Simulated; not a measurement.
Input and output of a self-consistent single point for SrMg5 (P-6m2, 6 atoms in the cell) (unnamed code).

Level of theory: LDA (PW92), PAW files made with PBE (plane waves; the unnamed code).

```xyz
6
Lattice="3.5220 0.0000 0.0000 -1.7610 3.0501 0.0000 0.0000 0.0000 15.3772" Properties=species:S:1:pos:R:3 pbc="T T T"
Sr     1.7610     1.0167     0.0000
Mg     0.0000     0.0000    12.4123
Mg     0.0000     0.0000     2.9649
Mg     1.7610     1.0167    10.0584
Mg     1.7610     1.0167     5.3188
Mg     0.0000     0.0000     7.6886
```

Reference input (self-consistent single point, DFT, PBEsol, plane waves, PAW files made with PBE): kpoints.mp_grid.grid = 7 7 2; hamiltonian.xc = pbesol; hamiltonian.pseudopotentials = {kind: paw} (the program's default PAW files); scf.occupations.method = gaussian; scf.occupations.width = 0.136 eV. This run's input differs from it in these lines:

Unnamed-code input:
```diff
@@ -16,3 +16,3 @@
 hamiltonian:
-  xc: pbesol
+  xc: lda
   pseudopotentials: { paw: { folder: ./paw }, kind: paw }
```

Log, with long lists cut:

```
SCF iter   1: F=—  HF=-12960.357146 eV  |F-HF|=—  |Δ(HF+E_count)|=         —  Δρ=6.19e-2  dr2=2.31e2  ethr=3.10e-3  ⟨swp⟩=9.8  Hψ=2891  notcnv=0
all-band conjugate gradients solve this SCF's bands
preconditioner: auto → Kerker (q_TF=auto, 2.305 Å⁻¹)
SCF iter   2: F=—  HF=-12953.652288 eV  |F-HF|=—  |Δ(HF+E_count)|=    6.70e0  Δρ=2.73e-2  dr2=5.25e1  ethr=3.10e-3  ⟨swp⟩=3.4  Hψ=910  notcnv=0  defer=13
   [... lines left out ...]
SCF iter   6: F=—  HF=-12951.562120 eV  |F-HF|=—  |Δ(HF+E_count)|=   1.29e-4  Δρ=1.88e-4  dr2=1.31e-4  ethr=2.60e-6  ⟨swp⟩=2.3  Hψ=884  notcnv=0  defer=8
SCF iter   7: F=—  HF=-12951.562098 eV  |F-HF|=—  |Δ(HF+E_count)|=   2.18e-5  Δρ=4.58e-5  dr2=9.50e-6  ethr=2.18e-7  ⟨swp⟩=2.2  Hψ=998  notcnv=0  defer=8
SCF iter   8: F=—  HF=-12951.562094 eV  |F-HF|=—  |Δ(HF+E_count)|=   4.49e-6  Δρ=1.43e-5  dr2=4.34e-7  ethr=1.58e-8  ⟨swp⟩=2.3  Hψ=823  notcnv=0  defer=8
SCF iter   9: F=-12951.562094 eV  HF=-12951.562094 eV  |F-HF|=6.48e-8  |Δ(HF+E_count)|=   4.14e-8  Δρ=4.26e-6  dr2=7.76e-8  ethr=1.67e-10  ⟨swp⟩=12.4  Hψ=3208  notcnv=0
SCF 1 converged in 9 iterations: F = -12951.562094 eV  dr2 = 7.76e-8
Free energy (F): -12951.562094 eV
Internal energy: -12951.535751 eV  (E = F + TS)
E sigma→0 (E₀):  -12951.548923 eV
Entropy (-TS):   -0.026343 eV (-4.390 meV/atom)
Fermi energy:    5.321920 eV
--- Forces (eV/Å), atoms counted from 1 ---
  atom   1  Sr     0.00000000     0.00000000     0.00000000
  atom   2  Mg    -0.00000000     0.00000000     0.17727820
  atom   3  Mg     0.00000000     0.00000000    -0.17727820
  atom   4  Mg    -0.00000000     0.00000000    -0.10270894
  atom   5  Mg    -0.00000000     0.00000000     0.10270894
  atom   6  Mg     0.00000000    -0.00000000     0.00000000
--- Stress (GPa, compression-positive) ---
       -2.362300       0.000000       0.000000
        0.000000      -2.362300       0.000000
        0.000000       0.000000      -0.010185
  P = ⅓ Tr σ = -1.5783 GPa (-15.783 kbar)
  The stress holds the Pulay correction. Without it, at fixed plane waves, as pw.x and ABINIT print it: P = -1.5835 GPa
```

The run converged in 9 iterations. Against the reference run the pressure goes from -0.49 to -1.58 GPa and the largest force goes from 0.192 to 0.177 eV/Å.

The starting cell comes from a database of computed structures (which also holds hypothetical and non-ambient phases and stackings), without a prior relaxation at this level. The unnamed code's pressure includes its estimate of the finite-basis (Pulay) stress.
